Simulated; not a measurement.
Band offset of GaP/GaAs (11-20) on GaP by the potential line-up, from a (11-20) superlattice of 7 layers of GaP and 7 of GaAs (both in the wurtzite type), in-plane lattice that of GaP; the cell holds Ga28P14As14 (GaP and GaAs held in this type, which need not be the stable form). Offsets are the edge of GaAs less that of GaP.

Values marked by level come from PBE (plane waves to 420 eV, PAW); HSE06 (plane waves to 420 eV, PAW). Geometries and values that name no level are of the first. Scalar-relativistic, without spin–orbit coupling; PBE gaps are too small against experiment. Its k-point mesh 5×5×1, Fermi–Dirac width 0.01 eV. HSE06 ran on meshes of its own (3×3×1, 3×3×5); its edges and gaps are taken over the mesh and over extra points off it, mostly where PBE has its edges.

| quantity (eV) | GaP | GaAs |
|---|---|---|
| valence edge over the bulk's mean potential (HSE06) | 3.039 | 1.810 |
| conduction edge over the same (HSE06) | 5.115 | 2.674 |

In the superlattice the mean electrostatic potential energy in GaAs lies +1.795 eV against that in GaP (PBE).

Problem. Work out the offsets and the type of alignment.

Solution. Valence: 1.810 − (3.039) + (+1.795) = +0.57 eV. Conduction: 2.674 − (5.115) + (+1.795) = -0.65 eV. The junction is type I (straddling).
